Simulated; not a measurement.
Consider a (111) superlattice of 4 double layers of ZnSe and 5 of HgS (both in the zinc blende type), in-plane lattice that of HgS; the normal is counted positive from a cation to the anion bonded straight above it; the cell holds Zn4Se4Hg5S5 (HgS held in this type, which need not be the stable form).

Level of theory: PBE (plane waves to 420 eV, PAW). Spin–orbit coupling is left out; with elements this heavy it can move edges by tenths of an eV. Its k-point mesh 9×9×1, Fermi–Dirac width 0.01 eV.

Q: Predict its period and gap.

A: 
| Quantity | Value |
|---|---|
| period | 30.25 Å |
| in-plane lattice vector | 4.237 Å |
| strain of bulk ZnSe held on this lattice, in plane and along the normal | +4.52 %, then -2.54 % |
| PBE gap of the superlattice over the mesh and listed points off it | under 0.05 eV |
